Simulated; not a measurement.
Start from Pt in the fcc (Cu type) structure (space group Fm-3m, No. 225; a = 3.972 Å; relaxed with 0.1 eV smearing). Axes: x, y, z lie along the cube axes.

Method: PBE, spin-orbit coupling left out, earlier PAW set.

Modification: uniaxial strain ε_xx = −1.23 %, all other strain components held at zero, atoms relaxed at fixed cell.

**Question.** Predict the stress tensor and what it implies for the stiffness.

**Answer.** Stress of the strained cell less that of the base (GPa, compression positive):
```
    3.9     0.0     0.0
    0.0     2.8     0.0
    0.0     0.0     2.8
```

Then −Δσ_ii/ε with ε = -0.0123 gives secant stiffness values (nonlinear terms included at this strain): C11 ≈ 319 GPa, C12 ≈ 227 GPa and C13 ≈ 227 GPa.

No phonon test of stability was made. The final runs are not spin-polarised.
